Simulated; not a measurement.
## Rh under a change: tensor shear ε_xy = +1.43 %

Base system: Rh in the fcc (Cu type) structure (space group Fm-3m, No. 225; a = 3.832 Å; relaxed with 0.1 eV smearing). Axes: x, y, z lie along the cube axes.

Modification: tensor shear ε_xy = +1.43 % (engineering shear γ = 0.0286), atoms relaxed at fixed cell.

All numbers come from PBE (PAW; 420 eV plane waves; scalar-relativistic without spin-orbit coupling). Γ-centred 29×29×29 mesh, Fermi–Dirac width 0.1 eV.

The volume per atom hardly moves (14.07 Å³ against 14.06 Å³) and the space group goes from Fm-3m (No. 225) to Immm (No. 71). The shortest interatomic distance decreases by 0.039 Å to 2.671 Å and the energy rises by 6.5 meV/atom. The band gap is still zero and the stress (xx, yy, zz, yz, xz, xy; compression positive) is (0.4, 0.4, 0.0, 0.0, 0.0, -5.2) GPa.

Final structure:

```
Rh
1.0
    0.02740     1.91600     1.91600
    1.91600     0.02740     1.91600
    1.94340     1.94340     0.00000
Rh
1
Cartesian
  0.00000   0.00000   0.00000
```

The cells carry an imposed strain or load. No phonon test of stability was made. All final runs are without spin polarisation.
